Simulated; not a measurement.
**TlBr under a change: biaxial strain +3.00 %, plane normal [001], relaxed out of plane**

Base system: TlBr in the CsCl type structure (space group Pm-3m, No. 221; a = 4.053 Å). Axes: x, y, z lie along the cube axes.

One thing is altered: tensile biaxial strain of 3.00 % in the plane normal to [001], as in epitaxy on a mismatched substrate; the out-of-plane cell vector and the atoms relax.

Calculations: PBE (plane waves to 420 eV, PAW, no spin-orbit coupling). Settings: 8×8×8 k-points, 0.05 eV Fermi–Dirac smearing.

```csv
quantity,base,changed,shift
volume per atom,33.29 Å³,34.71 Å³,+1.42 Å³
space group,Pm-3m (No. 221),P4/mmm (No. 123),–
shortest interatomic distance,351.0 pm,356.1 pm,+5.1 pm
energy relative to the base (free energy F),0 meV/atom,+7.2 meV/atom,+7.2 meV/atom
"pressure (mean of the normal stresses, compression positive)",-0.1 kbar,-7.5 kbar,-7.4 kbar
band gap,1.99 eV,1.89 eV,-0.106 eV
gap character,–,"indirect, X → Z",–
smallest direct gap,1.99 eV,2.00 eV,+0.01 eV
electron mass,"0.18 mₑ along k, 0.24 mₑ across (at X)","0.18 mₑ along k, 0.25 mₑ across (at X)",–
"valley order (the lowest conduction-band minima on the path, energy above the VBM, named in the base's zone)",X along ⟨100⟩ 1.99 eV; R along ⟨111⟩ 2.35 eV,X along [001] 1.89 eV; X along [010] 2.13 eV; R along [111] 2.27 eV,–
out-of-plane strain,–,-1.72 %,–
ratio −ε⊥/ε∥,–,0.57,–
mean in-plane stress (compression positive),–,-1.1 GPa,–
```

Final structure (turned so that z lies along the plane normal):

```
CELL_PARAMETERS angstrom
      4.17481     0.00000     0.00000
      0.00000     4.17481     0.00000
      0.00000     0.00000     3.98349
ATOMIC_POSITIONS crystal
  Tl 0.00000 0.00000 0.00000
  Br 0.50000 0.50000 0.50000
```

Spin-orbit coupling, missing from the scalar runs, can matter with Tl. Effective masses come from finite differences of ±0.01 Å⁻¹. Along k means along the line from Γ to the band edge. No phonon test of stability was made. k-point labels follow each cell's own Brillouin zone.

The program is a quantum-chemistry and plane-wave code.
